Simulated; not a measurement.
**A computed series for CsSnI3: response to strain**

Start from CsSnI3 in the cubic perovskite structure (space group Pm-3m, No. 221).

```xyz
5
Lattice="6.0305 0.0000 0.0000 0.0000 6.0305 0.0000 0.0000 0.0000 6.0305" Properties=species:S:1:pos:R:3 pbc="T T T"
Cs     0.0000     0.0000     0.0000
Sn     3.0153     3.0153     3.0153
I      3.0153     0.0000     3.0153
I      0.0000     3.0153     3.0153
I      3.0153     3.0153     0.0000
```

Strains are applied to the cell and any free atomic positions relax.

The values are results of LDA (plane waves to 420 eV, PAW, no SOC), not measurements.

Notes on the quantities. energy relative to the base: free energy F.

```tsv
isotropic strain (%)	energy relative to the base (meV/atom)
-3	26.5
-2.4	16.6
-1.8	9.1
-1.2	?
-0.6	1.0
0	0.0
```

**Question.** Fit ΔE = Aε² + Bε³ (ε in %) to the rows shown and predict the withheld row.

**Answer.** Least squares on the printed values gives A = 2.62 and B = -0.11 meV/atom (largest residual 0.0 meV/atom); this predicts 4.0 meV/atom, and the run gives 4.0 meV/atom, in agreement.

No phonon test of stability was made. The final runs are not spin-polarised. Many cubic perovskites are stable only at high temperature; tilts and polar distortions were not tested.

The program is an electronic-structure code.
